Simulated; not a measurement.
For L1₀ (CuAu-type) CoPt, RPBE (plane waves, PAW) gives:

- equilibrium lattice constant a = 2.712 Å
- c axis length = 3.763 Å
- magnetic moment on the Co site = 2.01 μB

Task: What does r²SCAN+rVV10 (plane waves, PAW) give for the same quantities?

Result: 
- lattice constant a: 2.668 Å (drops by 1.6 %)
- lattice parameter c: 3.710 Å (shrinks by 1.4 %)
- magnetic moment on the Co site: 2.19 μB (increases by 0.18 μB)

For comparison: lattice constant a 2.694 Å (measured, temperature not stated, not corrected to a static lattice, P4/mmm two-atom cell, a_fct/√2; as tabulated in Karoui et al. (2013), arXiv:1204.5845); lattice parameter c 3.707 Å (measured, temperature not stated, not corrected to a static lattice; as tabulated in Karoui et al. (2013), arXiv:1204.5845).

Changes are worked out from the printed values.

Unless a cell is named, each level is at its own relaxed cell (RPBE 13.84, r²SCAN+rVV10 13.21 Å³/atom).

Levels without +SOC leave out spin–orbit coupling, which shifts energies and cells of such heavy elements.

Spin-polarised runs: RPBE (parallel moments), r²SCAN+rVV10 (parallel moments).

The program's density-functional and Hartree–Fock values are scalar-relativistic unless marked +SOC, with PAW data made under PBE.
